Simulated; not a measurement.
# AlN, response to strain

Start from AlN in the wurtzite structure (space group P6_3mc, No. 186; a = 3.1138 Å, c = 4.9833 Å).

Strains are applied to the cell and any free atomic positions relax.

Level of theory: PBEsol (PAW; 420 eV plane waves; no spin-orbit coupling).

Notes on the quantities. energy relative to the base: free energy F.

```json
[
 {"isotropic strain (%)": "-3", "energy relative to the base (meV/atom)": "58.1"},
 {"isotropic strain (%)": "-2.4", "energy relative to the base (meV/atom)": "?"},
 {"isotropic strain (%)": "-1.8", "energy relative to the base (meV/atom)": "20.2"},
 {"isotropic strain (%)": "-1.2", "energy relative to the base (meV/atom)": "8.8"},
 {"isotropic strain (%)": "-0.6", "energy relative to the base (meV/atom)": "2.2"},
 {"isotropic strain (%)": "0", "energy relative to the base (meV/atom)": "0.0"}
]
```

### Question
Fit ΔE = Aε² + Bε³ (ε in %) to the rows shown and predict the withheld row.

### Answer
Least squares on the printed values gives A = 5.90 and B = -0.18 meV/atom (largest residual 0.0 meV/atom); this predicts 36.5 meV/atom, and the run gives 36.5 meV/atom, in agreement.

No phonon test of stability was made.
